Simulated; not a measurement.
Start from PtSe₂ in the CdI2 type structure (space group P-3m1, No. 164; a = 3.739 Å, c = 4.635 Å; layered; Pt at the origin, Se at fractional (0.333, 0.667, 0.272) and (0.667, 0.333, 0.728); relaxed with 0.1 eV smearing). Axes: x lies along a and z along c of the hexagonal cell.

All numbers come from DFT with PBEsol-D3(BJ), PAW potentials and a 420 eV plane-wave cutoff, no spin-orbit coupling.

For the base:

```
Quantity                        Result
-----------------------------  -------
Shortest interatomic distance  2.500 Å
```

Perturbation: the cell is compressed by 1.50 % along x with no lateral relaxation; the atoms relax in the strained cell.

What happens to the stress?

The stress (xx, yy, zz, yz, xz, xy; compression positive) comes out as (3.4, 1.1, 0.9, -0.5, 0.0, 0.0) GPa.

What does the calculation give for the shortest interatomic distance after the change?

The shortest interatomic distance drops by 0.0114 Å to 2.488 Å.

What does the calculation give for the largest internal atomic displacement after the change?

The largest internal atomic displacement is 0.014 Å.

Estimate the effect on the energy relative to the base.

The energy rises by 2.9 meV/atom.

Whether these cells are dynamically stable was not tested. All final runs are without spin polarisation.
